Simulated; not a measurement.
# Worked example: self-consistent single point of the (111) slab of GaAs (cut from a parent of space group no. 216; 16 atoms in the cell)

Level of theory: PBE, PAW files (plane waves).

Input as run:

Input:
```yaml
crystal:
  lattice:
    - [8.223874, 0.000000, 0.000000]
    - [4.111937, 7.122083, 0.000000]
    - [0.000000, 0.000000, 21.809800]
  atoms:
    - { symbol: Ga, position: [0.588644, 0.588644, 0.480972] }
    - { symbol: Ga, position: [0.088644, 0.088644, 0.480972] }
    - { symbol: Ga, position: [0.588644, 0.088644, 0.480972] }
    - { symbol: Ga, position: [0.088644, 0.588644, 0.480972] }
    - { symbol: Ga, position: [0.255311, 0.255311, 0.633192] }
    - { symbol: Ga, position: [0.755311, 0.755311, 0.633192] }
    - { symbol: Ga, position: [0.255311, 0.755311, 0.633192] }
    - { symbol: Ga, position: [0.755311, 0.255311, 0.633192] }
    - { symbol: As, position: [0.088644, 0.588644, 0.366808] }
    - { symbol: As, position: [0.588644, 0.088644, 0.366808] }
    - { symbol: As, position: [0.088644, 0.088644, 0.366808] }
    - { symbol: As, position: [0.588644, 0.588644, 0.366808] }
    - { symbol: As, position: [0.755311, 0.255311, 0.519028] }
    - { symbol: As, position: [0.255311, 0.755311, 0.519028] }
    - { symbol: As, position: [0.755311, 0.755311, 0.519028] }
    - { symbol: As, position: [0.255311, 0.255311, 0.519028] }
basis:
  ecutwfc: 420.0
kpoints:
  mp_grid:
    grid: [3, 3, 1]
hamiltonian:
  xc: pbe
  pseudopotentials:
    paw: { folder: ./paw }
    kind: paw
efield:
  axis: 3
  dipole_correction: true
scf:
  occupations:
    method: fermi_dirac
    width: 0.1
output:
  forces: true
  eigenvalues: true
```

The program printed (abridged):

```
WARN the atoms were moved onto the symmetric positions of the space group found under crystal.symmetry.tolerance 1.0e-5 (fractional …
WARN dft: RAYON_NUM_THREADS=1 ignored (pool sized by the plan → 1); use --threads N
Pseudopotentials: kind: paw
Pseudopotential: Ga, paw, valence charge 13
Pseudopotential: As, paw, valence charge 15
Crystal: 16 atoms, lattice volume = 1277.424 Å³
Basis set: ecut = 420 eV, 24967 PW (Γ), exchange–correlation on 120×120×300 points (8 copies of the dense FFT grid, shifted against one another)
Bands: 135, of which v1, the nominal top of the filled ones, is band 112 counted from 1 (111 counted from 0)
Symmetry: 24 space group operations
Space group: P3m1 (ITA 156), of the structure as read, at distance tolerance 1.1e-4 Å
k-points: 3 of 9 (time reversal used)
Initial density: superposition of atomic densities (neutral atoms: chi_scale 0, normalization atom)
Initial wavefunctions: pseudopotential atomic-orbital guess
Eigensolver: davidson
Functional: x = pbe(κ = 0.804, μ = 0.2195149727645171), c = pbe(β = 0.06672455060314922)
SCF iter   1: F=—  HF=-69106.926111 eV  |F-HF|=—  |Δ(HF+E_count)|=         —  Δρ=1.77e-2  dr2=1.19e1  ethr=3.10e-3  p=0.000 e·Å  D=1.68e-7 V/Å  ΔV_dip=-0.00 eV  dr2_dipole=1.85e0  V_vac-E_F(+/−)=5.46/5.46 eV  ⟨swp⟩=6.0  Hψ=1496  notcnv=0  defer=7
all-band conjugate gradients solve this SCF's bands
efield: sawtooth ramp at fractional position 0.9500 (placed from the atoms, in the widest stretch of the axis that holds none …
preconditioner: auto → LDOS
SCF iter   2: F=—  HF=-69107.069495 eV  |F-HF|=—  |Δ(HF+E_count)|=   1.43e-1  Δρ=1.41e-2  dr2=4.51e1  ethr=3.10e-3  p=0.571 e·Å  D=8.09e-2 V/Å  ΔV_dip=-1.76 eV  dr2_dipole=1.81e1  V_vac-E_F(+/−)=3.98/5.75 eV  ⟨swp⟩=4.3  Hψ=731  notcnv=0  defer=18  recentre
SCF iter   3: F=—  HF=-69104.977292 eV  |F-HF|=—  |Δ(HF+E_count)|=    2.09e0  Δρ=6.56e-3  dr2=2.67e0  ethr=3.10e-3  p=0.168 e·Å  D=2.38e-2 V/Å  ΔV_dip=-0.52 eV  dr2_dipole=5.12e-1  V_vac-E_F(+/−)=4.86/5.38 eV  ⟨swp⟩=3.0  Hψ=663  notcnv=0  defer=8
SCF iter   4: F=—  HF=-69104.658193 eV  |F-HF|=—  |Δ(HF+E_count)|=   3.19e-1  Δρ=2.08e-3  dr2=3.24e-1  ethr=1.19e-3  p=0.275 e·Å  D=3.89e-2 V/Å  ΔV_dip=-0.85 eV  dr2_dipole=8.57e-2  V_vac-E_F(+/−)=4.46/5.31 eV  ⟨swp⟩=3.0  Hψ=560  notcnv=0  defer=20
SCF iter   5: F=—  HF=-69104.614904 eV  |F-HF|=—  |Δ(HF+E_count)|=   4.33e-2  Δρ=7.39e-4  dr2=8.67e-2  ethr=1.45e-4  p=0.272 e·Å  D=3.85e-2 V/Å  ΔV_dip=-0.84 eV  dr2_dipole=3.59e-2  V_vac-E_F(+/−)=4.51/5.35 eV  ⟨swp⟩=2.0  Hψ=590  notcnv=0  defer=20
SCF iter   6: F=—  HF=-69104.610677 eV  |F-HF|=—  |Δ(HF+E_count)|=   4.23e-3  Δρ=2.74e-4  dr2=1.36e-2  ethr=3.87e-5  p=0.262 e·Å  D=3.71e-2 V/Å  ΔV_dip=-0.81 eV  dr2_dipole=5.50e-3  V_vac-E_F(+/−)=4.54/5.35 eV  ⟨swp⟩=1.0  Hψ=385  notcnv=0  defer=20
SCF iter   7: F=—  HF=-69104.610376 eV  |F-HF|=—  |Δ(HF+E_count)|=   3.01e-4  Δρ=4.93e-5  dr2=8.21e-5  ethr=6.05e-6  p=0.255 e·Å  D=3.62e-2 V/Å  ΔV_dip=-0.79 eV  dr2_dipole=2.79e-5  V_vac-E_F(+/−)=4.56/5.35 eV  ⟨swp⟩=2.0  Hψ=395  notcnv=0  defer=20
SCF iter   8: F=—  HF=-69104.610424 eV  |F-HF|=—  |Δ(HF+E_count)|=   4.76e-5  Δρ=2.05e-5  dr2=3.07e-5  ethr=3.66e-8  p=0.256 e·Å  D=3.63e-2 V/Å  ΔV_dip=-0.79 eV  dr2_dipole=8.35e-6  V_vac-E_F(+/−)=4.56/5.35 eV  ⟨swp⟩=2.0  Hψ=628  notcnv=0  defer=20
SCF iter   9: F=—  HF=-69104.610430 eV  |F-HF|=—  |Δ(HF+E_count)|=   5.69e-6  Δρ=8.22e-6  dr2=1.73e-6  ethr=1.37e-8  p=0.256 e·Å  D=3.63e-2 V/Å  ΔV_dip=-0.79 eV  dr2_dipole=3.02e-7  V_vac-E_F(+/−)=4.56/5.35 eV  ⟨swp⟩=2.0  Hψ=603  notcnv=0  defer=20
SCF iter  10: F=—  HF=-69104.610430 eV  |F-HF|=—  |Δ(HF+E_count)|=   5.51e-7  Δρ=3.17e-6  dr2=1.50e-7  ethr=7.70e-10  p=0.256 e·Å  D=3.63e-2 V/Å  ΔV_dip=-0.79 eV  dr2_dipole=1.33e-8  V_vac-E_F(+/−)=4.56/5.35 eV  ⟨swp⟩=2.0  Hψ=615  notcnv=0  defer=20
SCF iter  11: F=-69104.610431 eV  HF=-69104.610430 eV  |F-HF|=7.07e-8  |Δ(HF+E_count)|=   1.80e-7  Δρ=1.30e-6  dr2=6.87e-8  ethr=4.46e-11  p=0.256 e·Å  D=3.63e-2 V/Å  ΔV_dip=-0.79 eV  dr2_dipole=1.69e-8  V_vac-E_F(+/−)=4.56/5.35 eV  ⟨swp⟩=12.7  [...]
SCF 1 converged in 11 iterations: F = -69104.610431 eV  dr2 = 6.87e-8
SCF converged after 11 iterations
Free energy (F): -69104.610431 eV
Harris-Foulkes:  -69104.610430 eV  (|F-HF|=7.07e-8)
Internal energy: -69104.275810 eV  (E = F + TS)
E sigma→0 (E₀):  -69104.443120 eV
Entropy (-TS):   -0.334621 eV (-20.914 meV/atom)
Fermi energy:    -1.218471 eV
Dipole field:    D = 0.036377 V/Å  (p = 0.256804 e·Å, saw-weighted, corrected)
Work function:   Φ+ = 4.5623 eV   Φ− = 5.3557 eV
Levels:          The Fermi level and band energies are counted from a zero that moves with the ramp; work functions are not
--- Per-component energies (eV) ---
  E_band       = -4560.864954
  E_kinetic    = 1635.085691
  E_local      = -157360.480233  (includes V_loc(G=0)·N_el)
  E_nonlocal   = -3922.514301
  E_hartree    = 80080.254542
  E_xc         = -1049.367089
  E_vxc        = -1007.302585  (∫ρ·V_xc dr)
  E_paw        = -31991.111611  (= ΣΔE_a)
  E_vpaw       = -4066.914613  (= ΣTr[D̂ρ^β])
  E_aug_tail   = -0.001685  (compensation charges beyond the density's cutoff)
  E_efield     = 0.004671  (sawtooth field / dipole correction)
  E_vefield    = 0.733944  (∫n·V_field dr)
  E_ewald      = 43503.854205
  E_smearing   = -0.334621  (= −TS)
  E_closure    = -0.000000  (closes the sum)
  Σ components = -69104.610431   (vs F -69104.610431, Δ=0.00e0)
--- Forces (eV/Å), atoms counted from 1 ---
  atom   1  Ga    -0.00000000     0.00000000    -0.52122807
  atom   2  Ga     0.00000000     0.00000000    -0.52122807
  atom   3  Ga     0.00000000     0.00000000    -0.52122807
  atom   4  Ga     0.00000000     0.00000000    -0.52122807
  atom   5  Ga     0.00000000     0.00000000     0.24793622
  atom   6  Ga     0.00000000     0.00000000     0.24793622
  atom   7  Ga     0.00000000     0.00000000     0.24793622
  atom   8  Ga    -0.00000000     0.00000000     0.24793622
  atom   9  As    -0.00000000     0.00000000     0.32782633
  atom  10  As     0.00000000    -0.00000000     0.32782633
  atom  11  As    -0.00000000     0.00000000     0.32782633
  atom  12  As    -0.00000000     0.00000000     0.32782633
  atom  13  As     0.00000000    -0.00000000    -0.05454999
  atom  14  As    -0.00000000    -0.00000000    -0.05454999
  atom  15  As     0.00000000    -0.00000000    -0.05454999
  atom  16  As    -0.00000000    -0.00000000    -0.05454999
  max |Σ_I F_I| component: 6.21e-5 eV/Å
--- Band table (eV) ---
  k-point 0: bands = ["-36.8536", "-36.8536", "-36.8536", "-36.8536", "-36.8536", "-36.8530", "-36.8530", "-36.8530", "-36.7541", "-36.7541", "-36.7541", "-36.7540", "-36.7540", "-36.7540", "-36.7539", "-36.7539", "-36.7253", "-36.7250", "-36.7250", [...]
  k-point 1: bands = ["-36.8536", "-36.8536", "-36.8535", "-36.8535", "-36.8534", "-36.8531", "-36.8531", "-36.8531", "-36.7541", "-36.7541", "-36.7541", "-36.7540", "-36.7540", "-36.7540", "-36.7540", "-36.7539", "-36.7252", "-36.7250", "-36.7250", [...]
  k-point 2: bands = ["-36.8536", "-36.8536", "-36.8536", "-36.8532", "-36.8532", "-36.8532", "-36.8532", "-36.8532", "-36.7541", "-36.7541", "-36.7541", "-36.7541", "-36.7541", "-36.7540", "-36.7540", "-36.7540", "-36.7251", "-36.7251", "-36.7251", [...]
```

The run converged in 11 iterations.

The starting cell comes from a database of computed structures (which also holds hypothetical and non-ambient phases and stackings), without a prior relaxation at this level. The slab is cut from that crystal within the Ga–As double layers, so each outermost atom keeps only one of its four bonds (the usual (111) cut leaves three), and its faces are unrelaxed. The work functions and forces belong to this unusual termination. Its lattice was rescaled in the plane by a random factor within 2.5 % of one. Spin polarisation is off, though cut faces can carry moments; the slab shows no gap.

Cost on one core of a shared machine: roughly 50 s.
